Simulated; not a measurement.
The parent structure is BaS₃ (space group P-42_1m, No. 113; a = 6.924 Å, c = 4.204 Å).

Modification: the cell is scaled by 0.9549 in all directions; the atoms relax in the strained cell.

Levels (PAW): r2SCAN (500 eV, spin-orbit coupling left out); HSE06 (420 eV, without spin-orbit coupling).

The geometry is relaxed with r2SCAN.

- r2SCAN lowest conduction level above the VBM at special points = Γ 1.77 eV; M 2.17 eV; X 2.45 eV

Task: How does going to HSE06 change the lowest conduction level above the VBM at special points?

Result: The lowest conduction level above the VBM at special points changes from Γ 1.77 eV; M 2.17 eV; X 2.45 eV to Γ 2.44 eV; M 2.94 eV; X 3.12 eV.

Single points use the geometry relaxed with r2SCAN. The levels and masses belong to the bands next to the band gap. No phonon test of stability was made.
